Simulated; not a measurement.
**SiC/GaN (001) superlattice on GaN, mixed-cation interfaces in a 2x1 pattern (GaN held in this type, which need not be the stable form)**

A (001) superlattice of 6 double layers of SiC and 6 of GaN (both in the zinc blende type), in-plane lattice that of GaN; at each interface one plane holds the two cations half and half, in a 2x1 pattern; the cell holds Ga12Si12C12N12 (GaN held in this type, which need not be the stable form). Offsets are the edge of GaN less that of SiC.

Levels used, each named beside its values: PBE (plane waves to 420 eV, PAW); r2SCAN (plane waves to 500 eV, PAW); HSE06 (plane waves to 420 eV, PAW). Geometries and values that name no level are of the first. No spin–orbit coupling; PBE gaps are too small against experiment. Its k-point mesh 4×7×1, Fermi–Dirac width 0.01 eV. HSE06 ran on meshes of its own (6×6×5); its edges and gaps are taken over the mesh and over extra points off it, mostly where PBE has its edges.

```
Item                                                                                    Value
----------------------------------------------------------------------  ---------------------
period                                                                                26.37 Å
in-plane lattice vector                                                               6.433 Å
strain of bulk SiC held on this lattice, in plane and along the normal  +3.85 %, then -2.68 %
PBE gap of the superlattice over the mesh and listed points off it                    0.90 eV
r2SCAN gap of the superlattice over the mesh and listed points off it                 1.17 eV
valence offset, GaN less SiC (PBE)                                                   -1.32 eV
conduction offset, GaN less SiC (PBE)                                                -0.58 eV
alignment (PBE)                                                           type II (staggered)
valence offset, GaN less SiC (HSE06 edges on the PBE line-up)                        -1.56 eV
conduction offset, GaN less SiC (HSE06 edges on the PBE line-up)                     -0.43 eV
alignment (HSE06 edges on the PBE line-up)                                type II (staggered)
```

```xyz
48
Lattice="6.4327 0.0000 0.0000 0.0000 3.2163 0.0000 0.0000 0.0000 26.3715" Properties=species:S:1:pos:R:3 pbc="T T T"
Ga     0.0000     0.0000    26.3339
Si     3.2163     0.0000     0.0235
C      1.6854     0.0000     1.0566
C      4.7473     0.0000     1.0566
Si     1.6377     1.6082     2.1147
Si     4.7950     1.6082     2.1147
C      0.0000     1.6082     3.1491
C      3.2163     1.6082     3.2144
Si     0.0000     0.0000     4.2302
Si     3.2163     0.0000     4.2662
C      1.5967     0.0000     5.3125
C      4.8360     0.0000     5.3125
Si     1.6004     1.6082     6.3790
Si     4.8322     1.6082     6.3790
C      0.0000     1.6082     7.4591
C      3.2163     1.6082     7.4283
Si     0.0000     0.0000     8.5261
Si     3.2163     0.0000     8.4944
C      1.6320     0.0000     9.5743
C      4.8006     0.0000     9.5743
Si     1.6014     1.6082    10.6414
Si     4.8313     1.6082    10.6414
C      0.0000     1.6082    11.6264
C      3.2163     1.6082    11.7758
Ga     0.0000     0.0000    12.7233
Si     3.2163     0.0000    12.8202
N      1.7397     0.0000    13.8751
N      4.6930     0.0000    13.8751
Ga     1.6501     1.6082    15.0100
Ga     4.7825     1.6082    15.0100
N      0.0000     1.6082    16.0934
N      3.2163     1.6082    16.1977
Ga     0.0000     0.0000    17.2565
Ga     3.2163     0.0000    17.3146
N      1.5886     0.0000    18.4206
N      4.8440     0.0000    18.4206
Ga     1.5943     1.6082    19.5591
Ga     4.8384     1.6082    19.5591
N      0.0000     1.6082    20.7176
N      3.2163     1.6082    20.6722
Ga     0.0000     0.0000    21.8574
Ga     3.2163     0.0000    21.8094
N      1.6382     0.0000    22.9695
N      4.7945     0.0000    22.9695
Ga     1.6013     1.6082    24.1067
Ga     4.8314     1.6082    24.1067
N      0.0000     1.6082    25.1622
N      3.2163     1.6082    25.3458
```
